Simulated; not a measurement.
A (8,8) MoS2 nanotube, off equilibrium:

```yaml
crystal:
  lattice:
    - [28.00000, 0.00000, 0.00000]
    - [0.00000, 28.00000, 0.00000]
    - [0.00000, 0.00000, 3.18000]
  atoms:
    - { symbol: Mo, position: [0.74832, 0.53269, 0.50000] }
    - { symbol: S, position: [0.68823, 0.55043, 0.00000] }
    - { symbol: S, position: [0.79563, 0.57921, 0.00000] }
    - { symbol: S, position: [0.65460, 0.61863, 0.50000] }
    - { symbol: Mo, position: [0.71691, 0.62523, 0.00000] }
    - { symbol: S, position: [0.74281, 0.68631, 0.50000] }
    - { symbol: Mo, position: [0.65247, 0.69870, 0.50000] }
    - { symbol: S, position: [0.59743, 0.66876, 0.00000] }
    - { symbol: S, position: [0.65303, 0.76505, 0.00000] }
    - { symbol: S, position: [0.52543, 0.69320, 0.50000] }
    - { symbol: Mo, position: [0.56482, 0.74193, 0.00000] }
    - { symbol: S, position: [0.53995, 0.80344, 0.50000] }
    - { symbol: Mo, position: [0.46731, 0.74832, 0.50000] }
    - { symbol: S, position: [0.44956, 0.68823, 0.00000] }
    - { symbol: S, position: [0.42079, 0.79563, 0.00000] }
    - { symbol: S, position: [0.38137, 0.65460, 0.50000] }
    - { symbol: Mo, position: [0.37477, 0.71691, 0.00000] }
    - { symbol: S, position: [0.31368, 0.74281, 0.50000] }
    - { symbol: Mo, position: [0.30130, 0.65247, 0.50000] }
    - { symbol: S, position: [0.33124, 0.59743, 0.00000] }
    - { symbol: S, position: [0.23495, 0.65303, 0.00000] }
    - { symbol: S, position: [0.30680, 0.52543, 0.50000] }
    - { symbol: Mo, position: [0.25807, 0.56482, 0.00000] }
    - { symbol: S, position: [0.19656, 0.53995, 0.50000] }
    - { symbol: Mo, position: [0.25168, 0.46731, 0.50000] }
    - { symbol: S, position: [0.31177, 0.44956, 0.00000] }
    - { symbol: S, position: [0.20437, 0.42079, 0.00000] }
    - { symbol: S, position: [0.34540, 0.38137, 0.50000] }
    - { symbol: Mo, position: [0.28309, 0.37477, 0.00000] }
    - { symbol: S, position: [0.25719, 0.31368, 0.50000] }
    - { symbol: Mo, position: [0.34753, 0.30130, 0.50000] }
    - { symbol: S, position: [0.40257, 0.33124, 0.00000] }
    - { symbol: S, position: [0.34697, 0.23495, 0.00000] }
    - { symbol: S, position: [0.47456, 0.30680, 0.50000] }
    - { symbol: Mo, position: [0.43518, 0.25807, 0.00000] }
    - { symbol: S, position: [0.46005, 0.19656, 0.50000] }
    - { symbol: Mo, position: [0.53269, 0.25168, 0.50000] }
    - { symbol: S, position: [0.55043, 0.31177, 0.00000] }
    - { symbol: S, position: [0.57921, 0.20437, 0.00000] }
    - { symbol: S, position: [0.61863, 0.34540, 0.50000] }
    - { symbol: Mo, position: [0.62523, 0.28309, 0.00000] }
    - { symbol: S, position: [0.68631, 0.25719, 0.50000] }
    - { symbol: Mo, position: [0.69870, 0.34753, 0.50000] }
    - { symbol: S, position: [0.66876, 0.40257, 0.00000] }
    - { symbol: S, position: [0.76505, 0.34697, 0.00000] }
    - { symbol: S, position: [0.69320, 0.47456, 0.50000] }
    - { symbol: Mo, position: [0.74193, 0.43518, 0.00000] }
    - { symbol: S, position: [0.80344, 0.46005, 0.50000] }
```

Calculation: PBE (plane waves to 420 eV, PAW). Mesh 1×1×10. No spin polarisation, so a magnetic state wasn't tested. It repeats along c; a and b span vacuum. An idealised model, rolled from the flat sheet. Values not marked SOC lack spin–orbit coupling. Fermi–Dirac width 0.02 eV.

**Question.** What forces act on the atoms (eV/Å, in the order given)?

**Answer.** 
```json
[
 {"atom": "Mo1", "Fx": "1.588", "Fy": "0.866", "Fz": "0.000"},
 {"atom": "S2", "Fx": "-0.073", "Fy": "-1.288", "Fz": "0.000"},
 {"atom": "S3", "Fx": "-0.521", "Fy": "0.116", "Fz": "0.000"},
 {"atom": "S4", "Fx": "0.425", "Fy": "-1.218", "Fz": "0.000"},
 {"atom": "Mo5", "Fx": "1.136", "Fy": "1.408", "Fz": "0.000"},
 {"atom": "S6", "Fx": "-0.526", "Fy": "-0.092", "Fz": "0.000"},
 {"atom": "Mo7", "Fx": "0.511", "Fy": "1.736", "Fz": "0.000"},
 {"atom": "S8", "Fx": "0.859", "Fy": "-0.963", "Fz": "0.000"},
 {"atom": "S9", "Fx": "-0.451", "Fy": "-0.286", "Fz": "0.000"},
 {"atom": "S10", "Fx": "1.162", "Fy": "-0.561", "Fz": "0.000"},
 {"atom": "Mo11", "Fx": "-0.192", "Fy": "1.799", "Fz": "0.000"},
 {"atom": "S12", "Fx": "-0.307", "Fy": "-0.437", "Fz": "0.000"},
 {"atom": "Mo13", "Fx": "-0.866", "Fy": "1.588", "Fz": "0.000"},
 {"atom": "S14", "Fx": "1.288", "Fy": "-0.073", "Fz": "0.000"},
 {"atom": "S15", "Fx": "-0.116", "Fy": "-0.521", "Fz": "0.000"},
 {"atom": "S16", "Fx": "1.218", "Fy": "0.425", "Fz": "0.000"},
 {"atom": "Mo17", "Fx": "-1.408", "Fy": "1.136", "Fz": "0.000"},
 {"atom": "S18", "Fx": "0.092", "Fy": "-0.526", "Fz": "0.000"},
 {"atom": "Mo19", "Fx": "-1.736", "Fy": "0.511", "Fz": "0.000"},
 {"atom": "S20", "Fx": "0.963", "Fy": "0.859", "Fz": "0.000"},
 {"atom": "S21", "Fx": "0.286", "Fy": "-0.451", "Fz": "0.000"},
 {"atom": "S22", "Fx": "0.561", "Fy": "1.162", "Fz": "0.000"},
 {"atom": "Mo23", "Fx": "-1.799", "Fy": "-0.192", "Fz": "0.000"},
 {"atom": "S24", "Fx": "0.437", "Fy": "-0.307", "Fz": "0.000"},
 {"atom": "Mo25", "Fx": "-1.588", "Fy": "-0.866", "Fz": "0.000"},
 {"atom": "S26", "Fx": "0.073", "Fy": "1.288", "Fz": "0.000"},
 {"atom": "S27", "Fx": "0.521", "Fy": "-0.116", "Fz": "0.000"},
 {"atom": "S28", "Fx": "-0.425", "Fy": "1.218", "Fz": "0.000"},
 {"atom": "Mo29", "Fx": "-1.136", "Fy": "-1.408", "Fz": "0.000"},
 {"atom": "S30", "Fx": "0.526", "Fy": "0.092", "Fz": "0.000"},
 {"atom": "Mo31", "Fx": "-0.511", "Fy": "-1.736", "Fz": "0.000"},
 {"atom": "S32", "Fx": "-0.859", "Fy": "0.963", "Fz": "0.000"},
 {"atom": "S33", "Fx": "0.451", "Fy": "0.286", "Fz": "0.000"},
 {"atom": "S34", "Fx": "-1.162", "Fy": "0.561", "Fz": "0.000"},
 {"atom": "Mo35", "Fx": "0.192", "Fy": "-1.799", "Fz": "0.000"},
 {"atom": "S36", "Fx": "0.307", "Fy": "0.437", "Fz": "0.000"},
 {"atom": "Mo37", "Fx": "0.866", "Fy": "-1.588", "Fz": "0.000"},
 {"atom": "S38", "Fx": "-1.288", "Fy": "0.073", "Fz": "0.000"},
 {"atom": "S39", "Fx": "0.116", "Fy": "0.521", "Fz": "0.000"},
 {"atom": "S40", "Fx": "-1.218", "Fy": "-0.425", "Fz": "0.000"},
 {"atom": "Mo41", "Fx": "1.408", "Fy": "-1.136", "Fz": "0.000"},
 {"atom": "S42", "Fx": "-0.092", "Fy": "0.526", "Fz": "0.000"},
 {"atom": "Mo43", "Fx": "1.736", "Fy": "-0.511", "Fz": "0.000"},
 {"atom": "S44", "Fx": "-0.963", "Fy": "-0.859", "Fz": "0.000"},
 {"atom": "S45", "Fx": "-0.286", "Fy": "0.451", "Fz": "0.000"},
 {"atom": "S46", "Fx": "-0.561", "Fy": "-1.162", "Fz": "0.000"},
 {"atom": "Mo47", "Fx": "1.799", "Fy": "0.192", "Fz": "0.000"},
 {"atom": "S48", "Fx": "-0.437", "Fy": "0.307", "Fz": "0.000"}
]
```
